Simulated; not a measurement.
# PBE-D3(BJ) against r2SCAN+rVV10: hypothetical CdI2 type CeO2

The parent structure is CeO₂ in the CdI2 type structure (space group P-3m1, No. 164; a = 3.601 Å, c = 4.525 Å; a hypothetical phase, not in the database extracts checked).

(Cell as relaxed with PBE-D3(BJ).)

Levels (PAW): PBE-D3(BJ) (420 eV, scalar-relativistic without spin-orbit coupling); r2SCAN+rVV10 (500 eV, no SOC).

Each level relaxes its own structure.

```csv
quantity,PBE-D3(BJ),r2SCAN+rVV10
volume per atom,16.94 Å³,(withheld)
lattice parameter a,360.1 pm,(withheld)
lattice parameter c,452.5 pm,(withheld)
band gap,2.25 eV,(withheld)
gap character,"indirect, A–L (69 % along) → A",(withheld)
```

### Question
Predict the r2SCAN+rVV10 column.

### Answer

- volume per atom, r2SCAN+rVV10: 16.44 Å³
- lattice parameter a, r2SCAN+rVV10: 359.4 pm
- lattice parameter c, r2SCAN+rVV10: 441.0 pm
- band gap, r2SCAN+rVV10: 2.52 eV
- gap character, r2SCAN+rVV10: indirect, A–L (at a point equivalent to k = (0, 0.364, -1/2) in the primitive reciprocal basis) → A

PBE-D3(BJ)'s volume per atom lies 0.50 Å³ above r2SCAN+rVV10's (3.0 %); PBE-D3(BJ)'s lattice parameter a lies 0.7 pm above r2SCAN+rVV10's (0.2 %); PBE-D3(BJ)'s lattice parameter c lies 11.5 pm above r2SCAN+rVV10's (2.6 %); PBE-D3(BJ)'s band gap lies 0.27 eV below r2SCAN+rVV10's; they agree on the gap character, with the valence band maximum on the A–L line and the conduction band minimum at A; the small shift along the line is within the spacing of the sampled k-points. Neither level is exact; r2SCAN+rVV10 is the comparison here, not a measurement.

No phonon test of stability was made. The relaxations started with a trial moment on Ce; the final runs are without spin polarisation, as suits closed-shell Ce⁴⁺ (empty 4f shell).
